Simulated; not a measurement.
CuI under load (space group P6_3mc), the program with PBEsol with spin-orbit coupling, rigid bands. Condition of this run: hydrostatic pressure -2 GPa (the target of the relaxation). Band gap 0.93 eV, N_c = 1.41e18 cm⁻³ and N_v = 1.78e19 cm⁻³ at 300 K, conductivity masses along x (a = (4.25, 0.00, 0.00) Å; b = (-2.13, 3.68, 0.00) Å; c = (0.00, 0.00, 6.99) Å) of 0.156 mₑ (electrons) and 0.733 mₑ (holes). Take k_BT = 0.02585 eV.

### Question
What built-in voltage has an abrupt junction with N_A = 1e16 and N_D = 1e17 cm⁻³, all dopants ionised?

### Answer
V_bi = E_g/e − (k_BT/e) ln(N_c N_v/(N_A N_D)) = 0.93 − 0.02585 × 10.13 = 0.67 V, for the computed gap.

### Question
Find the intrinsic carrier density and the intrinsic Fermi level.

### Answer
n_i = √(N_c N_v) exp(−E_g/2k_BT) = 5.01e18 × exp(−17.99) = 7.7e10 cm⁻³. The level lies (k_BT/2) ln(N_v/N_c) = 33 meV from mid-gap (positive towards the conduction band). Each 0.1 eV added to the gap lowers n_i by a factor of 6.9.

### Question
What thermal injection velocity √(2k_BT/πm) limits a ballistic channel along the direction named?

### Answer
1.36e7 cm/s for electrons and 6.28e6 cm/s for holes, a ratio of √(m_h/m_e) = 2.17, for dilute carriers.

Rigid bands with the computed gap; masses take one relaxation time for all states.
